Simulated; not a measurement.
This input is the reference run, MoS₂ (space group R3m, No. 160; layered, stacked along the Cartesian z axis), computed with plane-wave PAW DFT at the r2SCAN+rVV10 level (500 eV), scalar-relativistic without spin-orbit coupling, earlier PAW set:…

Input:
```yaml
crystal:
  lattice:
    - [1.5876983263, 0.9166580561, 6.1953449779]
    - [-1.5876983263, 0.9166580561, 6.1953449779]
    - [0, -1.8333161122, 6.1953449779]
  atoms:
    - { symbol: Mo, position: [0.0000046323, 0.0000046323, 0.0000046323] }
    - { symbol: S, position: [0.750294569, 0.750294569, 0.750294569] }
    - { symbol: S, position: [0.5830007987, 0.5830007987, 0.5830007987] }
basis: { ecutwfc: 500, ecutrho_ratio: 4, xc_grid: 4, fft_grid_basis: typed }
kpoints: { mp_grid: { grid: [21, 21, 21] } }
hamiltonian:
  xc: r2scan
  dispersion: rvv10
  pseudopotentials: { paw: { folder: ./paw }, kind: paw }
scf: { occupations: { method: fermi_dirac, width: 0.0259 }, convergence: { dr2_threshold: 0.0000000003 } }
output: { forces: true, stress: true }
checkpoint: { write: state.ck, write_every: 1000 }
```

Question: Write the input for this change: 0.108 holes added to each cell, a density of 2.0×10^21 cm⁻³, with a uniform compensating background a 300 K Fermi–Dirac width, and the atoms relaxed at fixed cell (force tolerance 0.005 eV/Å, at most 30 steps).

Answer: 
Input:
```yaml
crystal:
  lattice:
    - [1.5876983263, 0.9166580561, 6.1953449779]
    - [-1.5876983263, 0.9166580561, 6.1953449779]
    - [0, -1.8333161122, 6.1953449779]
  atoms:
    - { symbol: Mo, position: [0.0000046323, 0.0000046323, 0.0000046323] }
    - { symbol: S, position: [0.750294569, 0.750294569, 0.750294569] }
    - { symbol: S, position: [0.5830007987, 0.5830007987, 0.5830007987] }
basis: { ecutwfc: 500, ecutrho_ratio: 4, xc_grid: 4, fft_grid_basis: typed }
kpoints: { mp_grid: { grid: [21, 21, 21] } }
hamiltonian:
  xc: r2scan
  dispersion: rvv10
  pseudopotentials: { paw: { folder: ./paw }, kind: paw }
total_charge: 0.108199
scf: { occupations: { method: fermi_dirac, width: 0.0259 }, convergence: { dr2_threshold: 0.0000000003 } }
relax: { f_tol: 0.005, max_steps: 30 }
output: { forces: true, stress: true }
checkpoint: { write: state.ck, write_every: 1000 }
```
This is the input that was run.

Carriers are added with a uniform compensating background; total energy and stress of such cells depend on the potential's zero and are not compared; many-body gap narrowing is missing at this level. Whether these cells are dynamically stable was not tested.
